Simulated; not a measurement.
**GaCo, response to strain**

The reference is GaCo in the CsCl type structure (space group Pm-3m, No. 221; a = 2.8407 Å; not spin-polarised; relaxed with 0.1 eV smearing). Axes: x, y, z lie along the cube axes.

Strains are applied to the cell and any free atomic positions relax; under biaxial strain the out-of-plane vector relaxes too.

Level of theory: PBEsol, no spin-orbit coupling.

Notes on the quantities. energy relative to the base: free energy F; pressure: mean of the normal stresses, compression positive.

```json
[
 {"variant": "base", "energy relative to the base": "0 meV/atom", "pressure": "0.0 GPa", "shortest interatomic distance": "2.460 Å", "space group": "Pm-3m (No. 221)"},
 {"variant": "biaxial strain −0.70 %, plane normal [001], relaxed out of plane", "energy relative to the base": "+0.5 meV/atom", "pressure": "0.7 GPa", "shortest interatomic distance": "2.458 Å", "space group": "P4/mmm (No. 123)"},
 {"variant": "biaxial strain −2.42 %, plane normal [110], relaxed out of plane", "energy relative to the base": "+17 meV/atom", "pressure": "6.9 GPa", "shortest interatomic distance": "2.401 Å", "space group": "Cmmm (No. 65)"},
 {"variant": "isotropic strain −1.54 %", "energy relative to the base": "+16 meV/atom", "pressure": "10.4 GPa", "shortest interatomic distance": "2.422 Å", "space group": "Pm-3m (No. 221)"},
 {"variant": "isotropic strain −0.33 %", "energy relative to the base": "+0.7 meV/atom", "pressure": "2.0 GPa", "shortest interatomic distance": "2.452 Å", "space group": "Pm-3m (No. 221)"},
 {"variant": "tensor shear ε_xz = −2.38 %", "energy relative to the base": "+9.9 meV/atom", "pressure": "0.5 GPa", "shortest interatomic distance": "2.421 Å", "space group": "Cmmm (No. 65)"}
]
```

Stability against distortions was not tested. Seeded moments were not kept for the base. All final runs are without spin polarisation.
